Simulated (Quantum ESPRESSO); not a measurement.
**Variants of one calculation on HfH3 (P6_3/mmc, 8 atoms in the cell)**

```
HfH3
1.0
    4.74927     0.00000     0.00000
   -2.37464     4.11299     0.00000
    0.00000     0.00000     3.20327
Hf H
2 6
Direct
  0.66667   0.33333   0.25000
  0.33333   0.66667   0.75000
  0.36205   0.18102   0.75000
  0.63795   0.81898   0.25000
  0.18102   0.36205   0.25000
  0.81898   0.63795   0.75000
  0.81898   0.18102   0.75000
  0.18102   0.81898   0.25000
```

Base run A: Quantum ESPRESSO 7.5 with PBEsol, PseudoDojo standard norm-conserving (PBESOL) pseudopotentials, self-consistent single point.

Its settings: ecutwfc = 75 Ry; occupations = smearing; smearing = fd; degauss = 0.0073499 Ry; potentials = {Hf: Hf.upf, H: H.upf}; K_POINTS = automatic 8 8 10 0 0 0; conv_thr = 1e-10 Ry.

The starting cell comes from a database of computed structures (which also holds hypothetical and non-ambient phases and stackings), without a prior relaxation at this level.

ΔF is the free energy per atom less that of run A. A dash stands where there is no value to compare (another energy zero or no entropy term, no result, no spin, no clean gap, or a mesh too coarse for one). Total energies depend on the potentials, the functional and any Hubbard or dispersion term, so they are compared only between runs that share all of them.

| run | change | ΔF (meV/atom) | pressure (GPa) | largest force (eV/Å) | k-points |
|---|---|---|---|---|---|
| A | base | 0.00 | -2.74 | 0.048 | 60 |
| B | K_POINTS: automatic 8 8 10 0 0 0 → automatic 4 4 5 0 0 0 | -0.07 | -2.73 | 0.054 | 12 |
| C | vdw_corr: default → grimme-d3; dftd3_version: default → 4; dftd3_threebody: default → true [PBEsol-D3(BJ) with three-body term] | – | -5.50 | 0.048 | 60 |
| D | degauss: 0.0073499 Ry → 0.000734986 Ry | 4.0 | -2.86 | 0.053 | 60 |
| E | degauss: 0.0073499 Ry → 0.002205 Ry; K_POINTS: automatic 8 8 10 0 0 0 → automatic 9 9 11 0 0 0 | 3.4 | -2.83 | 0.041 | 72 |
| F | K_POINTS: automatic 8 8 10 0 0 0 → automatic 7 7 8 1 1 1 | -1.42 | -2.78 | 0.043 | 64 |
| G | nosym: default → true | 0.00 | -2.74 | 0.048 | 324 |
| H | nosym: default → true; noinv: default → true | 0.00 | -2.74 | 0.048 | 640 |
| I | mixing_beta: default → 0.5 | 0.00 | -2.74 | 0.048 | 60 |
| J | mixing_ndim: default → 6 | 0.00 | -2.74 | 0.048 | 60 |

Run D against A: The free energy rises by 4.0 meV/atom, the pressure goes from -2.74 to -2.86 GPa and the largest force goes from 0.048 to 0.053 eV/Å.

Run C against A: The pressure goes from -2.74 to -5.50 GPa and the largest force stays at 0.048 eV/Å.

Run E against A: The free energy rises by 3.4 meV/atom, the pressure hardly changes (-2.74 to -2.83 GPa) and the largest force goes from 0.048 to 0.041 eV/Å.

Changing the k-mesh alone moves the largest force by a similar amount (0.054 eV/Å in run B, 0.043 eV/Å in run F), so the force change in run E, where the mesh changed too, can't be put down to the smearing width. In run D only the width changed, but the size of its effect may differ on a denser mesh.
